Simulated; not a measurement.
The parent structure is SrTe in the rock salt structure (space group Fm-3m, No. 225).

```
SrTe
1.0
    0.00000     3.35951     3.35951
    3.35951     0.00000     3.35951
    3.35951     3.35951     0.00000
Sr Te
1 1
Direct
  0.00000   0.00000   0.00000
  0.50000   0.50000   0.50000
```

Cartesian axes are those of the cell as printed.

Level of theory: PBE, PAW, cutoff 420 eV, without spin-orbit coupling.

Strains are applied to the cell and any free atomic positions relax.

One change was made to it. Results:

The energy goes up by 0.9 meV/atom; the band gap drops by 0.058 eV to 1.73 eV; the valence-band top at Γ (three highest levels, from the VBM) changes from 0.00, 0.00, 0.00 eV to 0.00, -0.06, -0.11 eV.

### Question
What was done to the base?
A. tensor shear ε_xy = +2.00 %
B. tensor shear ε_xy = +1.14 %
C. tensor shear ε_xy = +0.29 %

### Answer
B, tensor shear ε_xy = +1.14 %. For comparison, the band gap in the other runs: tensor shear ε_xy = +0.29 % gives 1.77 eV; tensor shear ε_xy = +2.00 % gives 1.68 eV.

With Te present, leaving out spin-orbit coupling can change the band edges. Whether these cells are dynamically stable was not tested.
